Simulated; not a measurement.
The reference is ZnS in the zinc blende structure (space group F-43m, No. 216; a = 5.443 Å). Axes: x, y, z lie along the cube axes.

Calculations: unnamed code, PBE, PAW, cutoff 420 eV, spin-orbit coupling left out.

Before the change:

```
Property   Result
--------  -------
Band gap  2.02 eV
```

Modification: biaxial strain −3.00 %, plane normal [001], relaxed out of plane (Cartesian); in-plane vectors clamped, the third vector and the atoms free.

### Question
What happens to the band gap?

### Answer
The band gap grows by 0.019 eV to 2.03 eV.

### Question
How does this affect the in-plane stress?

### Answer
The mean in-plane stress (compression positive) is +2.9 GPa.

### Question
How does this affect the energy relative to the base?

### Answer
The energy goes up by 11 meV/atom.

No phonon test of stability was made.
